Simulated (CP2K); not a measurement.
Input and output of a zone-centre phonon calculation for ZnS (F-43m, 2 atoms in the cell) (CP2K).

Computed with PBE, GPW, DZVP-MOLOPT-SR-GTH basis, GTH-PBE potentials (GTH_POTENTIALS) run with CP2K.

```xyz
2
Lattice="3.8446 0.0000 0.0000 1.9223 3.3295 0.0000 1.9223 1.1098 3.1391" Properties=species:S:1:pos:R:3 pbc="T T T"
Zn     0.0000     0.0000     0.0000
S      1.9223     1.1098     0.7848
```

Reference input (self-consistent single point, DFT PBE, GPW, DZVP-MOLOPT-SR-GTH basis, GTH-PBE potentials (GTH_POTENTIALS)): CUTOFF = 600 Ry; REL_CUTOFF = 50 Ry; SMEAR/METHOD = FERMI_DIRAC; ELECTRONIC_TEMPERATURE = 232.09 K; KPOINTS/SCHEME = MACDONALD 4 4 4 0.125 0.125 0.125; XC_FUNCTIONAL = PBE; Zn/BASIS_SET = DZVP-MOLOPT-SR-GTH-q12; Zn/POTENTIAL = GTH-PBE-q12; S/BASIS_SET = DZVP-MOLOPT-SR-GTH-q6; S/POTENTIAL = GTH-PBE-q6; METHOD = GPW; EPS_DEFAULT = 1e-11. This run's input differs from it in these lines:

```diff
@@ -2,3 +2,3 @@
   PROJECT scf
-  RUN_TYPE ENERGY_FORCE
+  RUN_TYPE VIBRATIONAL_ANALYSIS
   PRINT_LEVEL LOW
@@ -7,3 +7,2 @@
   METHOD Quickstep
-  STRESS_TENSOR ANALYTICAL
   &DFT
@@ -14,2 +13,3 @@
       EPS_DEFAULT 1E-11
+      EXTRAPOLATION USE_GUESS
     &END QS
@@ -22,3 +22,3 @@
       SCF_GUESS ATOMIC
-      EPS_SCF 1E-7
+      EPS_SCF 1E-8
       MAX_SCF 100
@@ -34,9 +34,5 @@
       &END MIXING
-      &SMEAR ON
-        METHOD FERMI_DIRAC
-        ELECTRONIC_TEMPERATURE [K] 232.09
-      &END SMEAR
     &END SCF
     &KPOINTS
-      SCHEME MACDONALD 4 4 4 0.125 0.125 0.125
+      SCHEME MONKHORST-PACK 7 7 7
     &END KPOINTS
@@ -47,12 +43,2 @@
     &PRINT
-      &MO
-        EIGENVALUES T
-        OCCUPATION_NUMBERS T
-        NDIGITS 8
-        FILENAME mo
-        &EACH
-          QS_SCF 0
-        &END EACH
-        ADD_LAST NUMERIC
-      &END MO
       &MULLIKEN OFF
@@ -85,6 +71,13 @@
     &END FORCES
-    &STRESS_TENSOR ON
-    &END STRESS_TENSOR
   &END PRINT
 &END FORCE_EVAL
+&VIBRATIONAL_ANALYSIS
+  DX 0.01
+  FULLY_PERIODIC T
+  NPROC_REP 1
+  &PRINT
+    &PROGRAM_RUN_INFO ON
+    &END PROGRAM_RUN_INFO
+  &END PRINT
+&END VIBRATIONAL_ANALYSIS
```

Log, with long lists cut:

```
 GLOBAL| Method name                                                        CP2K
 GLOBAL| Project name                                                        scf
 GLOBAL| Run type                                           VIBRATIONAL_ANALYSIS

 TOTAL NUMBERS AND MAXIMUM NUMBERS

  Total number of            - Atomic kinds:                                   2
   [... lines left out ...]
     4 S   -7.047579E-01 -3.803983E-07 -2.687973E-07  1.006339E+00 -4.037085E-07
     5 S   -3.804609E-07 -7.047571E-01  4.362825E-08 -4.005805E-07  1.006339E+00
     6 S   -2.689939E-07  2.122735E-05 -7.047735E-01 -2.832597E-07 -3.108616E-05

                   6
     1 Zn  -2.694058E-07
     2 Zn   4.350589E-08
     3 Zn  -7.047640E-01
     4 S   -2.860393E-07
     5 S   -4.492977E-07
     6 S    1.006363E+00

 VIB| Cartesian Low frequencies ---
 VIB|  4.8710330E-02  4.9302880E-02  4.9540296E-02  1.5250156E+00  1.5253094E+00
 VIB|  1.5254337E+00

 VIB| Eigenvectors before removal of rotations and translations

                   1             2             3             4             5
     1 Zn  -1.040896E-01  6.888830E-01  4.037069E-01  8.824450E-02 -5.086914E-01
     2 Zn  -5.019137E-02  4.007091E-01 -6.965826E-01  6.589783E-02 -2.844334E-01
     3 Zn  -7.970744E-01 -1.151898E-01 -8.863911E-03  5.823996E-01  1.092440E-01
     4 S   -7.660308E-02  5.072839E-01  2.973573E-01 -1.199015E-01  6.907899E-01
     5 S   -3.691972E-02  2.950793E-01 -5.130798E-01 -8.951326E-02  3.862573E-01
     6 S   -5.865897E-01 -8.482347E-02 -6.528869E-03 -7.913862E-01 -1.483612E-01

                   6
     1 Zn   2.916717E-01
     2 Zn  -5.161791E-01
     3 Zn   1.419921E-02
     4 S   -3.959881E-01
     5 S    7.007902E-01
     6 S   -1.927946E-02

 VIB| Frequencies after removal of the rotations and translations

 VIB| Internal  Low frequencies ---
 VIB|  1.5242007E+00  1.5244739E+00  1.5245900E+00

 VIB|                        NORMAL MODES - CARTESIAN DISPLACEMENTS
 VIB|
 VIB|                         1                    2                    3
 VIB|Frequency (cm^-1)  2.7096013987E+02    2.7098442121E+02    2.7099474450E+02
 VIB|Red.Masses (a.u.)  3.8524583880E+01    3.8524583880E+01    3.8524583880E+01
 VIB|Frc consts (a.u.)  1.0703854991E-01    1.0705773470E-01    1.0706589169E-01
  ATOM  EL               X     Y     Z       X     Y     Z       X     Y     Z
     1  Zn              0.07  0.05  0.43    0.38  0.21 -0.08   -0.22  0.38 -0.01
     2  S              -0.13 -0.10 -0.88   -0.77 -0.43  0.17    0.44 -0.78  0.02
```

The run converged in 16 iterations. 

Summary of the result:
| Property | Result |
|---|---|
| Zone-centre optical frequencies, without the LO–TO splitting of a polar crystal (cm⁻¹; negative means imaginary) | 271, 271, 271 |

The starting cell has typed, rounded lattice constants, without a prior relaxation at this level. Its lattice was rescaled by up to half a per cent. Values carry the incompleteness of an atom-centred basis.

Cost on one core of a shared machine: roughly 10 min.
